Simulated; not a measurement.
**VBiO4 under a change: Bi → Ru**

Consider VBiO4 (space group I4_1/a, No. 88; a = 5.166 Å, c = 11.779 Å).

It is then changed as follows: Ru takes the place of Bi on all its sites; the structure is relaxed again.

The values are results of Kohn–Sham DFT with the PBE functional, run with PAW and 420 eV plane waves, spin-orbit coupling left out, earlier PAW set, not measurements. k-mesh 11×11×11 (Γ-centred); smearing 0.05 eV (Fermi–Dirac), for the changed cell.

The density falls by 0.338 g/cm³, from 6.84 g/cm³ to 6.51 g/cm³ and the band gap goes from 2.26 eV to zero. The magnetic state changes from non-magnetic to ferromagnetic and the largest site moment goes from zero to 0.98 μB.

The magnetic state is the one reached from the starting moments; the real material's order can differ, and small cells can't hold many antiferromagnetic ones. Spin-orbit coupling, missing from the scalar runs, can matter with Bi. Whether these cells are dynamically stable was not tested. As relaxed here, VRuO4 is a hypothetical phase, not in the database extracts checked. The starting moments on V died away in VBiO4, as expected for V⁵⁺ with its empty d shell. No Hubbard U is applied, and correlation can decide whether such a compound is a metal. Spin-polarised in the final run: VRuO4; the other runs are not. VRuO4 left the parent's scheelite structure on relaxing (to I4_1/amd): V has four O neighbours in VBiO4 but eight in VRuO4, so the changes above come from the new structure as well as from the new element.
